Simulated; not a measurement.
Bond-angle distributions (per cent of the angles at each element, bins of 10°; the few angles below 50° are not listed) of a relaxed model of amorphous Ni22Pt2Si24 at 6.35 g/cm³. These are PBE, scalar-relativistic without spin-orbit coupling (plane waves to 420 eV, PAW) values and carry that method's errors.

The cell was made by melting and quenching with the CHGNet potential and then relaxed with DFT. The hot cell started wider than the set density and was brought back towards it in steps. It is the lowest in DFT energy of 2 quenches. It is a model cell: composition and starting density were chosen by hand, and all elements were melted together. No dispersion term was used. Its density started from a set value of 6.25 and ended at 6.35 g/cm³. The simulated quench (nominally 260 K/ps over its main leg) is rapid and tends to freeze in more defects than a deposited or slowly cooled glass has. One small periodic cell is one sample of the glass; other quenches scatter about these values. The volume was free in the relaxation, at fixed shape. Stress components on the final sampling reach 1.2 GPa. On a 2×2×2 Γ-centred mesh force components of up to 0.30 eV/Å stay, since the relaxation ran on one k-point at (1/4, 1/4, 1/4).

Bonds are counted up to Ni-Ni 3.04 Å, Ni-Pt 2.86 Å, Ni-Si 2.82 Å, Pt-Pt 3.26 Å, Pt-Si 2.96 Å, Si-Si 2.74 Å.

```
angle (°)  at Ni  at Pt  at Si
---------  -----  -----  -----
50-60         19     18     11
60-70         11      9     20
70-80          5      7      6
80-90          8      9      4
90-100         8      9      7
100-110       12     10     13
110-120       11     11     12
120-130        6      8     11
130-140        5      5      7
140-150        6      3      2
150-160        5      4      4
160-170        3      3      2
170-180        0      2      1
```

They go with these counts of neighbours within the cut-offs, metal-metal contacts included: Ni mean 10.1, most often 10; Pt mean 10.0, over only two atoms, so that its column of angles is a very small sample; Si mean 7.5, most often 7.
